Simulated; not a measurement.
Start from a 10-atom supercell of PbTiO3 (space group P4mm, No. 99) at its relaxed geometry.

```
CELL_PARAMETERS angstrom
      3.86044    -3.86044     0.00000
      0.00000     3.86044    -4.26010
      0.00000     3.86044     4.26010
ATOMIC_POSITIONS crystal
  Ti 0.50000 0.26707 0.73293
  Ti 0.50000 0.76707 0.23293
  Pb 0.00000 0.99700 0.00300
  Pb 0.00000 0.49700 0.50300
  O  0.50000 0.06032 0.93968
  O  0.50000 0.56032 0.43968
  O  0.50000 0.06131 0.43869
  O  0.50000 0.56131 0.93869
  O  0.00000 0.06131 0.43869
  O  0.00000 0.56131 0.93869
```

All numbers come from Kohn–Sham DFT with the PBEsol functional, run with PAW and 420 eV plane waves, no spin-orbit coupling.

Base values:

```
Property   Result
--------  -------
Pressure  0.0 GPa
```

Now apply this change: a neutral Pd on a Pb site, atoms relaxed at fixed cell, starting from a slightly rattled geometry.

Q: How does this affect the shift of the substituted atom off its lattice site, pressure and largest displacement of a host atom from its site in the perfect cell?

A: The shift of the substituted atom off its lattice site is 1.36 Å; the pressure goes from zero to 5.1 GPa; the largest displacement of a host atom from its site in the perfect cell amounts to 0.07 Å.

The magnetic state is the one reached from the starting moments; the real material's order can differ, and small cells can't hold many antiferromagnetic ones. The cell is small, so the values are those of an ordered compound at a high defect concentration; dilute-limit values will differ. Starting moments died away, wholly or in part, for Pd on a Pb site; another magnetic solution may exist. Spin-polarised in the final run: Pd on a Pb site; the other runs are not. The defect cell is spin-polarised and ends with 0.0 μB.
